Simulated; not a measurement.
## Lattice thermal conductivity of Li in the bcc (W type) structure

Method: the linearised phonon Boltzmann equation (three-phonon plus isotope scattering); the program, PBEsol functional, plane-wave PAW; third-order constants from a 64-atom supercell out to 5.8 Å, harmonic mesh 8×8×8, k mesh 16×16×16, scattering mesh 21×21×21. This is the lattice part alone, without phonon-electron scattering, which would lower it where carriers are present.

```json
[
 {"T (K)": "100", "κ (W/m/K)": "13", "κ, relaxation time": "8.2", "coherences (mean)": "0.049"},
 {"T (K)": "150", "κ (W/m/K)": "9.3", "κ, relaxation time": "6.3", "coherences (mean)": "0.087"},
 {"T (K)": "200", "κ (W/m/K)": "7.4", "κ, relaxation time": "5.1", "coherences (mean)": "0.12"},
 {"T (K)": "250", "κ (W/m/K)": "6.1", "κ, relaxation time": "4.3", "coherences (mean)": "0.14"},
 {"T (K)": "300", "κ (W/m/K)": "5.2", "κ, relaxation time": "3.7", "coherences (mean)": "0.16"}
]
```

```yaml
mean free path below which half of κ is carried at 300 K: 1.8 nm
highest_phonon_frequency: 9.9 THz
```

Four-phonon, boundary and defect scattering are left out; adding them would lower the computed value.

The crystal is held in this phase throughout; melting and phase transitions are not modelled.
